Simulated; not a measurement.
We look at the energy of configuration A over configuration B. The value is E(A) − E(B).

Cell A: a periodic stack of composition TiW59Si22O44, 10.28 g/cm³, strained in plane, with a, b and their angle held at those of W (bcc, Im-3m); metallic (partly filled levels) with PBE; spin state with PBE: run without spin, k-point mesh 4×4×2.
```xyz
126
Lattice="9.5510 -0.0002 0.0402 -0.0002 9.0045 0.0777 0.1015 0.2080 22.9577" Properties=species:S:1:pos:R:3 pbc="T T T"
W      9.3082     0.5049    22.6883
W      1.2590     2.6020    -0.0923
W      1.2048     9.3153     2.1422
W      9.1768     2.5474     2.0933
W     -0.3913     0.2940     4.3141
W      1.1871     2.5530     4.3211
W      1.1863     0.2772     6.5687
W      9.1437     2.5147     6.6084
Ti     9.0771     9.2573     9.1222
W      1.2767     2.4691     8.6575
W      9.1542     4.8580    -0.0360
W      1.2117     7.0716    -0.0627
W      1.2136     4.8351     2.1368
W      9.1677     7.0957     2.1549
W      9.1552     4.8060     4.3958
W      1.1880     7.0481     4.3983
W      1.1809     4.7804     6.6398
W      9.1384     7.0441     6.7197
W     -0.4659     4.7490     8.9448
W      1.1461     7.0447     8.8225
W      2.9876     9.5128    22.8768
W      4.4753     2.8265    22.8236
W      4.3882     0.3170     2.0552
W      2.7873     2.5522     2.0922
W      2.7793     0.2934     4.3274
W      4.3808     2.5429     4.3233
W      4.3683     0.2506     6.5909
W      2.8033     2.5182     6.5401
W      2.7709     9.1636     8.9716
W      4.3627     2.5556     8.7161
W      2.7868     4.8521    -0.0180
W      4.4072     7.0040    -0.0433
W      4.3967     4.8098     2.1107
W      2.7836     7.0746     2.1619
W      2.7842     4.7997     4.3728
W      4.3728     7.0538     4.3861
W      4.3607     4.8026     6.6164
W      2.7696     7.0379     6.6695
W      2.7658     4.7439     8.8306
W      4.3379     6.9842     9.0106
W      5.9683     0.2660    -0.1003
W      7.7640     2.7596    22.7009
W      7.5751     0.3368     2.0807
W      5.9713     2.5593     2.0778
W      5.9778     0.2874     4.3261
W      7.5708     2.5454     4.3433
W      7.5476     0.2618     6.5914
W      5.9844     2.5327     6.5296
W      5.9245     9.2525     8.7887
W      7.4830     2.5181     8.7004
W      6.0635     5.0341    22.8449
W      7.5325     7.0704     0.0126
W      7.5607     4.7888     2.1211
W      6.0092     7.0602     2.1775
W      5.9692     4.7998     4.3656
W      7.5690     7.0454     4.3968
W      7.5690     4.7800     6.6035
W      5.9689     7.0209     6.6430
W      6.0117     4.7520     8.7698
W      7.4691     6.9890     8.8736
Si     1.0411     6.0838    12.0377
Si     5.7048     5.7810    11.1307
Si     6.5268     1.1118    17.7390
O      2.8177     9.4988    11.1355
O      3.9931     7.7836    19.4741
O      4.6123     1.3069    21.3236
Si     5.7732     3.3700    15.8649
O      7.9357     8.6838    13.2244
O      0.8621    -0.1776    18.2652
O      8.8675     2.0523    13.7710
O      4.0852     8.5723    13.4237
Si     3.2121     7.5001    20.8901
O      3.8465     2.6052    12.2636
O      0.3965     0.7773    15.8093
O      8.1695     6.3504    17.0913
O      2.6582     5.2409    15.4863
O      5.8726    -0.3798    17.6993
O      1.5766     4.9204    13.0418
O      6.4856     1.9330    12.5483
O      8.1588     1.1095    17.8297
O      6.0941     1.8640    16.3724
O      7.1593     4.2181    15.9100
Si     3.4612     5.1331    16.8952
O      5.0764     3.7373    20.9943
O      5.1546     3.3204    14.3816
O      1.5543     7.3245    20.4669
O      1.0396     2.3995    17.7721
O      9.5901     5.0806    15.2607
O      4.2036     6.4942    10.8918
Si     9.3643     2.7913    10.6460
O      5.9187     1.9224    19.0306
O      8.5543     7.3392    19.5531
Si     7.7332     7.0858    13.0375
Si     0.7510     1.5764    14.4241
Si     0.3353     8.2266    19.7598
Si     5.0700     7.3204    18.3335
Si     7.9287     1.2271    12.7228
O      8.7023     1.3296    11.2270
Si     1.9611     3.2548    18.8058
O      6.5464     6.9173    11.9553
O      8.4311     4.7515    19.2154
O      9.0142     6.3361    12.3592
Si     7.8337     6.1621    18.6787
O      6.2126     6.2849    18.9084
O      4.1605     6.5735    17.2034
O      4.6488     4.0172    16.8466
O      7.9948     2.7642    20.8020
O      5.7329     4.4594    12.1016
O      1.5435     0.6493    13.3906
O      1.0449     3.4968    20.1484
Si     9.7494     1.0476    17.4362
Si     9.0522     4.0729    20.6019
O      1.1930     5.6047    10.4010
Si     4.7638     2.4176    20.0356
O      1.5666     2.9372    14.7877
O      7.4523     6.4554    14.5090
O      3.3193     2.4671    19.2839
O      9.5025     0.4054    20.7711
Si     2.7202     8.7316    12.7242
Si     8.0944     5.5249    15.6821
O      1.4880     2.7335    10.9599
O      2.4282     4.6587    18.0958
Si     3.1123     2.1556    10.8703
O      1.8399     7.4354    12.2185
Si     5.3132     3.0499    12.8001
Si     1.4553     4.5477    14.6336
```

Cell B: a periodic stack of composition TiW59Si22O44, 10.22 g/cm³, strained in plane, with a, b and their angle held at those of W (bcc, Im-3m); metallic (partly filled levels) with PBE; spin state with PBE: run without spin, k-point mesh 4×4×2.
```
CELL_PARAMETERS angstrom
      9.55106     0.00009    -0.03007
      0.00009     9.00470     0.05636
     -0.07586     0.15083    23.07799
ATOMIC_POSITIONS crystal
  W  0.96548 0.03453 0.98686
  W  0.13390 0.29095 0.99443
  W  0.13173 0.03520 0.08872
  W  0.96515 0.28322 0.08815
  Ti 0.96616 0.03212 0.18623
  W  0.13262 0.28339 0.18644
  W  0.13580 0.02793 0.28453
  W  0.96682 0.27951 0.28224
  W  0.96351 0.02026 0.37655
  W  0.14032 0.27553 0.37473
  W  0.96030 0.54231 0.99481
  W  0.12917 0.78657 0.99407
  W  0.13149 0.53722 0.09048
  W  0.96468 0.78877 0.08942
  W  0.96605 0.53272 0.18666
  W  0.13226 0.78138 0.18769
  W  0.13361 0.52935 0.28676
  W  0.96735 0.77741 0.28491
  W  0.96574 0.52592 0.38293
  W  0.12590 0.77970 0.38216
  W  0.30299 0.03523 0.99323
  W  0.45983 0.29151 0.99283
  W  0.46410 0.03583 0.08839
  W  0.29597 0.28445 0.08934
  W  0.29763 0.03214 0.18696
  W  0.46598 0.28199 0.18576
  W  0.46804 0.02900 0.28433
  W  0.30156 0.27885 0.28380
  W  0.30051 0.01549 0.38552
  W  0.47068 0.27807 0.37932
  W  0.29394 0.54054 0.99692
  W  0.46358 0.77969 0.99470
  W  0.46431 0.53476 0.08889
  W  0.29627 0.78588 0.09078
  W  0.29836 0.53208 0.18784
  W  0.46448 0.78204 0.18694
  W  0.46549 0.52923 0.28512
  W  0.30008 0.77858 0.28729
  W  0.31933 0.52444 0.38612
  W  0.46735 0.78117 0.38163
  W  0.62806 0.03107 0.99455
  W  0.80532 0.28596 0.98537
  W  0.79735 0.03824 0.08817
  W  0.62917 0.28530 0.08775
  W  0.63274 0.03091 0.18565
  W  0.79927 0.28278 0.18566
  W  0.80000 0.02811 0.28313
  W  0.63380 0.27914 0.28065
  W  0.63307 0.02644 0.37724
  W  0.79972 0.27907 0.37727
  W  0.62582 0.53670 0.99122
  W  0.79025 0.78626 0.99638
  W  0.79576 0.53219 0.08817
  W  0.63374 0.78416 0.09029
  W  0.63292 0.53264 0.18597
  W  0.79907 0.78122 0.18604
  W  0.80153 0.52829 0.28238
  W  0.63404 0.77819 0.28414
  W  0.64618 0.52301 0.37735
  W  0.79445 0.77675 0.37893
  Si 0.07573 0.67149 0.52168
  Si 0.58376 0.60716 0.47885
  Si 0.67343 0.10354 0.77231
  O  0.28438 0.04596 0.47983
  O  0.40460 0.84030 0.84482
  O  0.47562 0.12505 0.92768
  Si 0.58442 0.35238 0.69047
  O  0.79247 0.94050 0.57740
  O  0.08200 0.96281 0.79879
  O  0.90171 0.19510 0.61368
  O  0.40231 0.92136 0.57870
  Si 0.32659 0.80973 0.90695
  O  0.38994 0.27535 0.53160
  O  0.05356 0.06583 0.69276
  O  0.83429 0.68691 0.74010
  O  0.25545 0.57062 0.67387
  O  0.60529 0.93740 0.77336
  O  0.13913 0.54832 0.56726
  O  0.66514 0.19534 0.54844
  O  0.84523 0.10396 0.77249
  O  0.61779 0.18522 0.71370
  O  0.72980 0.44578 0.69370
  Si 0.34515 0.55412 0.73376
  O  0.52926 0.39473 0.91403
  O  0.52044 0.34596 0.62592
  O  0.15117 0.79259 0.89040
  O  0.09747 0.25072 0.77668
  O  0.98042 0.54834 0.66147
  O  0.41568 0.65115 0.45595
  Si 0.97276 0.24106 0.45731
  O  0.61341 0.19469 0.82846
  O  0.88457 0.79509 0.84636
  Si 0.77105 0.76605 0.56440
  Si 0.06651 0.15848 0.63152
  Si 0.02323 0.89296 0.85895
  Si 0.51916 0.79175 0.79603
  Si 0.81260 0.11406 0.56263
  O  0.91775 0.12630 0.50687
  Si 0.19681 0.34675 0.81964
  O  0.64562 0.74744 0.51692
  O  0.87476 0.50878 0.83323
  O  0.90989 0.69349 0.53398
  Si 0.80739 0.66418 0.80951
  O  0.63825 0.67539 0.82162
  O  0.42488 0.71119 0.74624
  O  0.46485 0.42541 0.73113
  O  0.83081 0.28777 0.90340
  O  0.59077 0.47372 0.52757
  O  0.14739 0.06405 0.58354
  O  0.10296 0.37231 0.87838
  Si 0.01460 0.09831 0.75955
  Si 0.93951 0.43496 0.89425
  O  0.09095 0.61849 0.45138
  Si 0.49361 0.25004 0.87208
  O  0.14518 0.31712 0.64081
  O  0.74757 0.68583 0.62743
  O  0.34147 0.26160 0.83995
  O  0.98097 0.02305 0.90375
  Si 0.26149 0.95744 0.54863
  Si 0.82305 0.59269 0.67985
  O  0.14258 0.29436 0.47390
  O  0.24097 0.50342 0.78761
  Si 0.31400 0.23009 0.47077
  O  0.15921 0.82439 0.52311
  Si 0.54299 0.31886 0.55770
  Si 0.12985 0.49621 0.63562
```

Computed with an electronic-structure code (plane waves, PAW), the program's default PAW set, cutoff 420 eV, 500 eV for r2SCAN. The structures are at rest with PBE, within the held lattices; other levels are single points on them. Neutral cells; Fermi-Dirac smearing of at most 0.10 eV in the solids, energies taken to zero width. The lattices are those relaxed with PBE or held as stated, so at other levels the solids can be strained, which adds to the spread. Larger cells are relaxed from a start prepared with the learned potential CHGNet, on a coarser mesh till forces fall under 0.03 eV/Å, which some starts already meet. A dispersion term (D3(BJ), or D4 for r2SCAN) was computed beside these levels and is taken off wherever the name lacks it. The PAW files were made for PBE and serve at the other functionals too. Space groups of crystals are read within 0.01 Å. No zero-point or thermal terms. Cells are local rest points, mostly with their start's symmetry. The runs are scalar-relativistic, without spin-orbit coupling. No Hubbard U is applied. Values are for these cell sizes.

Levels: PBE, PBE+D3(BJ), r2SCAN, r2SCAN+D4.

Question: Do the levels agree on which is lower?

Answer: A: PBE (-0.21), PBE+D3(BJ) (-0.37), r2SCAN (-0.39), r2SCAN+D4 (-0.47) (values in eV; within 0.05 eV of zero counts as too close to call). The levels shown span 0.26 eV, from r2SCAN+D4 (-0.47) to PBE (-0.21).

The program is a code for electronic structure.
